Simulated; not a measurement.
VSi2 (space group P6_422, No. 181)

```cif
data_Si6V3
_chemical_formula_sum 'V3 Si6'
_space_group_name_H-M_alt 'P6422'
_space_group_IT_number 181
_space_group_name_Hall 'P 64 2 (0 0 2)'
_cell_length_a 4.56659
_cell_length_b 4.56659
_cell_length_c 6.36638
_cell_angle_alpha 90.000
_cell_angle_beta 90.000
_cell_angle_gamma 120.000
loop_
_atom_site_label
_atom_site_type_symbol
_atom_site_symmetry_multiplicity
_atom_site_Wyckoff_symbol
_atom_site_fract_x
_atom_site_fract_y
_atom_site_fract_z
_atom_site_occupancy
V1 V 3 c 0.50000 0.00000 0.00000 1
Si1 Si 6 i 0.16283 0.32567 0.00000 1
```

Level of theory: PBE, PAW, cutoff 420 eV, no SOC, earlier PAW set. Settings: 12×12×8 k-points, 0.05 eV Fermi–Dirac smearing.

The volume per atom is 12.78 Å³, the density is 4.64 g/cm³ and the band gap comes out as zero. The total energy comes out as -1395.162 eV/atom (σ→0; compares only within this code and set-up).

Stability against distortions was not tested. Seeded moments were not kept for the base. The final runs are not spin-polarised. An odd electron count without spin: VSi2.
